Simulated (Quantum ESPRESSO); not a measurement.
# Several settings converged on CaC₂ (I4mm, 3 atoms in the cell)

```xyz
3
Lattice="1.9440 -1.9440 3.2181 1.9440 1.9440 3.2181 -1.9440 -1.9440 3.2181" Properties=species:S:1:pos:R:3 pbc="T T T"
Ca     0.0000     0.0000     0.0500
C      0.0000     0.0000     3.8482
C      0.0000     0.0000     2.5881
```

Base method: PBEsol, PSlibrary PAW (PBE) pseudopotentials (plane waves; Quantum ESPRESSO).

Base settings: ecutwfc = 50 Ry; ecutrho = 400 Ry; occupations = smearing; smearing = fermi-dirac; degauss = 0.0036749 Ry; input_dft = pbesol; potentials = {Ca: Ca.pbe-spn-kjpaw_psl.1.0.0.UPF, C: C.pbe-n-kjpaw_psl.1.0.0.UPF}; K_POINTS = automatic 3 3 3 0 0 0; conv_thr = 1e-08 Ry.

The count of work is k-points × plane waves × bands × iterations; it is no time. 

**The cutoff for other potential files**

Level: DFT, PBEsol, plane waves, GBRV 1.5 ultrasoft (PBESOL) pseudopotentials.

In this ladder: input_dft = default; pseudopotentials = {Ca: ca_pbesol_v1.uspp.F.UPF, C: c_pbesol_v1.2.uspp.F.UPF}. Moved along: ecutrho.

The second cell is the first with its lattice scaled by 0.98.

The mesh stays at the base's, so the ladder's end is converged at best in this setting alone.

Only quantities that move along the ladder and can be compared are tabulated; the gap is left out on so coarse a mesh.

| ecutwfc | free energy less the last step's (meV/atom) | energy of the compressed cell less the first (meV/atom) | pressure (GPa) | largest difference of a force vector from the last step's (eV/Å) | count of work / last |
|---|---|---|---|---|---|
| 18 Ry | 334.76 | 3.95 | -19.33 | 0.137 | 0.11 |
| 22 Ry | 55.95 | 4.65 | -5.73 | 0.086 | 0.15 |
| 28 Ry | 10.68 | 4.12 | -2.32 | 0.017 | 0.21 |
| 34 Ry | 8.98 | 4.11 | -2.28 | 0.014 | 0.28 |
| 40 Ry | 6.11 | 4.01 | -2.36 | 0.010 | 0.36 |
| 48 Ry | 2.98 | 3.99 | -2.28 | 0.009 | 0.47 |
| 60 Ry | 2.37 | 3.98 | -2.24 | 0.007 | 0.65 |
| 80 Ry | 0.00 | 3.89 | -2.27 | 0.000 | 1.0 |

State of the free energy at the end of the ladder: still drifting one way, by 3.0 meV/atom over the last two steps, so the last step is no safe reference.

State of the energy of the compressed cell less the first at the end of the ladder: still drifting one way, by 0.10 meV/atom over the last two steps, so the last step is no safe reference.

Coarsest ecutwfc that holds the pressure within 1 GPa of the last step, with all finer ones: 28 Ry, at 0.21 of the last step's count of work; the step before is off by 3.5 GPa.

At the lowest cutoff the pressure lies 17.1 GPa under the last step's, the usual sign of Pulay stress in an incomplete plane-wave basis.

**The density cutoff**

The second cell is the first with its lattice scaled by 0.98.

The mesh stays at the base's, so the ladder's end is converged at best in this setting alone.

Only quantities that move along the ladder and can be compared are tabulated; the gap is left out on so coarse a mesh.

```csv
ecutrho,free energy less the last step's (meV/atom),energy of the compressed cell less the first (meV/atom),pressure (GPa),largest difference of a force vector from the last step's (eV/Å)
100 Ry,-143.68,10.20,4.91,0.042
150 Ry,-0.64,2.67,-2.42,0.015
200 Ry,-0.95,2.64,-2.57,0.001
250 Ry,-0.20,2.80,-2.57,0.001
300 Ry,0.03,2.68,-2.60,0.001
400 Ry,0.01,2.68,-2.59,0.000
500 Ry,0.02,2.67,-2.60,0.000
600 Ry,0.01,2.67,-2.60,0.000
800 Ry,0.00,2.67,-2.60,0.000
```

Coarsest ecutrho that holds the energy of the compressed cell less the first within 2 meV/atom of the last step, with all finer ones: 150 Ry; the step before is off by 7.5 meV/atom.

Coarsest ecutrho that holds the free energy within 5 meV/atom of the last step, with all finer ones: 150 Ry; the step before is off by 140 meV/atom.

Coarsest ecutrho that holds the forces within 0.01 eV/Å of the last step, with all finer ones: 200 Ry; the step before is off by 0.015 eV/Å.

On the base run: the starting cell comes from a database of computed structures (which also holds hypothetical and non-ambient phases and stackings), without a prior relaxation at this level. Its lattice was rescaled by up to half a per cent. One atom was moved a little off its site on purpose.
